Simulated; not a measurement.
Cost and result by functional for the adsorption energy of H on the 1x1 (110) surface of 3C silicon carbide (cut with top plane C + Si), one in a 2x2 cell, started at the site 'top C', in the program (plane waves, PAW). Single points on the PBE structure, on one kind of machine; costs are rough ratios of the slab run's core time (references not counted) to the cheapest single point. r2SCAN's cost holds its higher cutoff (500 against 420 eV). Differences are taken against r2SCAN for comparison alone: no measured value is at hand, so the table doesn't rank accuracy.

Slab: 49 atoms, 7.7 Å thick at the start under the adsorbate (thin: gaps and levels are the slab's own); k 3x3x1, smearing 0.01 eV, dipole-corrected; 24 atoms held, the rest relaxed; start symmetry kept, larger cells not searched; spin-polarised, ending with about 0.1 μB a cell, a value that depends on the mesh; orders that need a larger cell were not tried, no spin-orbit, no U, no dispersion correction. The slab shows no gap on its mesh. Adsorption lowers the vacuum level over the top face by about 0.95 eV against that over the bottom one, a sign that electrons pass to the bare back face, so the adsorption energies are this thin slab's own and may differ on a thicker slab or one with a passivated back. At the end it is bonded to C. In PBE it is, or lies within 0.03 eV of, the lowest of the starts that converged. These notes are the PBE run's. RPBE: The program's check for a lower electronic state was not made. r2SCAN: The program's check for a lower electronic state was not made. Adsorption energies are against ½ H2(g). A negative adsorption energy means that the adsorbate is more stable on the surface than in its reference.

```tsv
functional	relative cost	adsorption energy (eV)	less r2SCAN (eV)
RPBE	1	-1.17	-0.01
r2SCAN	1	-1.17	0.00
PBE (the relaxed run's value)	–	-1.28	-0.11
```

The values span 0.11 eV, while the single points' costs differ by a factor of roughly 1. Differences are of unrounded values.

The program is a code for electronic structure.
